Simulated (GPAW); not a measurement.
GPAW run on Mn2SeS (R-3m, 4 atoms in the cell): self-consistent single point.

Method of the run: PBEsol, GPAW PAW datasets PBEsol (made by gpaw-setup) (plane waves; GPAW).

The change in words: lattice scaled by 0.98. Reference geometry:
```xyz
4
Lattice="1.7215 0.9939 5.5094 -1.7215 0.9939 5.5094 0.0000 -1.9878 5.5094" Properties=species:S:1:pos:R:3 pbc="T T T"
Mn     0.0000     0.0000     3.6675
Mn     0.0000     0.0000    12.8608
Se     0.0000     0.0000     0.0000
S      0.0000     0.0000     8.2641
```
Moments meant for the start (each program seeds them in its own way; μB, in the order of the atoms Mn Mn Se S): 4.0 4.0 0.0 0.0.

Reference input (self-consistent single point, DFT PBEsol, plane waves, GPAW PAW datasets PBEsol (made by gpaw-setup)): spinpol = true; mode = pw; ecut = 850 eV; xc = PBEsol; kpts = 6 6 6; mesh shift (steps) = 0 0 0; occupations.name = fermi-dirac; occupations.width = 0.1 eV; nbands = -12; symmetry.symmorphic = false; symmetry.tolerance = 0.0005; maxiter = 120. This run's input differs from it in these lines:

```diff
@@ -5,9 +5,9 @@
 atoms = Atoms(['Mn', 'Mn', 'Se', 'S'],
-              cell=[[1.721480, 0.993897, 5.509423],
-                    [-1.721480, 0.993897, 5.509423],
-                    [0.000000, -1.987794, 5.509423]],
-              positions=[[0.000000, -0.000000, 3.667458],
-                         [0.000000, -0.000000, 12.860811],
+              cell=[[1.687050, 0.974019, 5.399235],
+                    [-1.687050, 0.974019, 5.399235],
+                    [0.000000, -1.948038, 5.399235]],
+              positions=[[0.000000, -0.000000, 3.594109],
+                         [-0.000000, -0.000000, 12.603596],
                          [0.000000, 0.000000, 0.000000],
-                         [0.000000, 0.000000, 8.264135]],
+                         [0.000000, 0.000000, 8.098852]],
               pbc=True)
```

Output (repeated stretches shortened):

```
     iter     time        total  log10-change:  magmom
                         energy   eigst   dens
iter:   1 --:--:--   -28.951096                   +8.0075
iter:   2 --:--:--   -29.262134   -0.74  -1.42    +6.2886
iter:   3 --:--:--   -29.359395   -1.65  -1.48    +4.2937
iter:   4 --:--:--   -29.500938   -2.95  -1.65    +3.7483
iter:   5 --:--:--   -29.539790   -2.65  -1.65    +3.2160
iter:   6 --:--:--   -29.543832   -2.72  -1.90    +2.7442
iter:   7 --:--:--   -29.536045c  -3.56  -2.21    +2.6872
iter:   8 --:--:--   -29.538869c  -3.86  -2.40    +2.5887
iter:   9 --:--:--   -29.537231c  -4.22  -2.46    +2.6002
iter:  10 --:--:--   -29.536936c  -4.19  -2.78    +2.5787
iter:  11 --:--:--   -29.537013c  -5.65  -3.21    +2.5649
   [... 11 lines left out ...]
iter:  23 --:--:--   -29.535808c  -6.60  -3.55    +2.2057
iter:  24 --:--:--   -29.536508c  -5.54  -3.59    +2.2572
iter:  25 --:--:--   -29.536494c  -6.68  -3.45    +2.2588
iter:  26 --:--:--   -29.536497c  -6.53  -3.54    +2.2640
iter:  27 --:--:--   -29.536510c  -7.20  -4.03c   +2.2659
iter:  28 --:--:--   -29.536538c  -7.52c -4.55c   +2.2696
Converged after 28 iterations.

Dipole moment: (0.000000, -0.000000, -0.000003) |e|*Ang

Total magnetic moment: (0.000000, 0.000000, 2.269592)
Local magnetic moments:
   0 Mn ( 0.000000,  0.000000,  1.125635)
   1 Mn ( 0.000000,  0.000000,  1.125635)
   2 Se ( 0.000000,  0.000000, -0.031653)
   3 S  ( 0.000000,  0.000000, -0.052317)

Energy contributions relative to reference atoms: (reference = -139865.156293)

Kinetic:        +23.219013
Potential:      -15.679474
External:        +0.000000
XC:             -37.379393
Entropy (-ST):   -0.153412
Local:           +0.380022
SIC:             +0.000000
--------------------------
Free energy:    -29.613244
Extrapolated:   -29.536538

Spin contamination: 0.107658 electrons
Showing only first 2 kpts
                      Up                     Down
   [... lines left out ...]
Fermi level: 10.67754
No gap
   [... lines left out ...]
Energy (eV): -29.536538

Forces in eV/Ang:
  0 Mn   -0.00000   -0.00000    0.44306
  1 Mn   -0.00000   -0.00000   -0.44306
  2 Se    0.00000    0.00000   -0.00000
  3 S     0.00000    0.00000    0.00000

Stress tensor:
    -0.055116    -0.000000     0.000000
    -0.000000    -0.055116     0.000000
     0.000000     0.000000    -0.030401
Stress (GPa, Voigt): [-8.8306 -8.8306 -4.8708  0.      0.     -0.    ]
```

The run converged in 28 iterations. GPAW prints stress with tension positive. Against the reference run the free energy goes up by 21.0 meV/atom, the pressure goes from 0.78 to 7.51 GPa, the largest force goes from 0.373 to 0.443 eV/Å and the size of the net moment goes from 0.86 to 0.57 μB/atom.

The starting cell comes from a database of computed structures (which also holds hypothetical and non-ambient phases and stackings), without a prior relaxation at this level. For this run, on top of that: lattice scaled by 0.98. The magnetic order is the one reached from the typed start; others were not searched systematically. With a pressure of about 8 GPa the cell is away from its equilibrium volume at this level.

Cost on one core of a shared machine: roughly 4 min.
